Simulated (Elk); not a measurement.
Worked example: self-consistent single point of ZnSe (R3m, 2 atoms in the cell) in Elk.

Method: LDA (PW92), all-electron FP-LAPW, Elk's shipped species files, default APW+lo basis (Elk).

```
CELL_PARAMETERS angstrom
      0.00000     2.82083     2.82083
      2.82083     0.00000     2.82083
      2.82083     2.82083     0.00000
ATOMIC_POSITIONS crystal
  Zn 0.00512 0.00512 0.00512
  Se 0.25000 0.25000 0.25000
```

Reference input (self-consistent single point, DFT, LDA (PW92), all-electron FP-LAPW, Elk's shipped species files, default APW+lo basis): swidth = 0.000367493 Ha; ngridk = 4 4 4; rmtscf = 0.88; maxscl = 100. This run's input differs from it in these lines:

```diff
@@ -33,3 +33,3 @@
 ngridk
-  4 4 4
+  10 10 10
```

Output (repeated stretches shortened):

```
│ Self-consistent loop started │
│ Loop number : 1 │
 total energy                :     -4222.59393094
│ Loop number : 2 │
 total energy                :     -4222.66528553
RMS change in Kohn-Sham potential (target) :   0.1321302811     (  0.1000000000E-05)
Absolute change in total energy (target)   :   0.7135458919E-01 (  0.1000000000E-03)
│ Loop number : 3 │
 total energy                :     -4222.64242068
RMS change in Kohn-Sham potential (target) :   0.1178709995     (  0.1000000000E-05)
Absolute change in total energy (target)   :   0.5026210646E-02 (  0.1000000000E-03)
│ Loop number : 4 │
   [... lines left out ...]
Absolute change in total energy (target)   :   0.5000526598E-03 (  0.1000000000E-03)
│ Loop number : 14 │
 total energy                :     -4220.56500366
RMS change in Kohn-Sham potential (target) :   0.2903244740E-06 (  0.1000000000E-05)
Absolute change in total energy (target)   :   0.2088388073E-03 (  0.1000000000E-03)
│ Loop number : 15 │
 total energy                :     -4220.56501045
RMS change in Kohn-Sham potential (target) :   0.1621647073E-06 (  0.1000000000E-05)
Absolute change in total energy (target)   :   0.4541853650E-04 (  0.1000000000E-03)
Convergence targets achieved

│ Loop number : 16 │

Energies :
 Fermi                       :     0.136444635230
 total energy                :     -4220.56501866

Density of states at Fermi energy :   0.2745741198E-06
 (states/Hartree/unit cell)

Estimated indirect band gap :   0.3861529925E-01
 from k-point      1 to k-point      1
Estimated direct band gap   :   0.3861529925E-01
 at k-point      1

Charges :
 core                        :    30.00000000
 valence                     :    34.00000000
 interstitial                :    3.976836692
 muffin-tins (core leakage)
  species :    1 (Zn)
   atom    1                 :    28.36002194     (  0.4651801738E-03)
  species :    2 (Se)
   atom    1                 :    31.66314137     (  0.3935160178E-03)
 total in muffin-tins        :    60.02316331
 total calculated charge     :    63.98551294
 total charge                :    64.00000000
 error                       :   0.1448705597E-01

│ Self-consistent loop stopped │
```

The run converged in 16 iterations. The count includes the last loop, which Elk runs after its targets are met. Against the reference run the free energy falls by 34.6 meV/atom and the gap on the mesh goes from 1.030 to 1.051 eV.

The starting cell has typed, rounded lattice constants, without a prior relaxation at this level. Its lattice was rescaled by up to half a per cent. One atom was moved a little off its site on purpose. Values depend on the basis (sphere radii, cutoffs, local orbitals), which need not be converged. Both meshes contain Γ, where the gap lies in both runs, so its change comes from the self-consistent density and potential, not from a missed band edge.

Cost on one core of a shared machine: roughly 80 s.
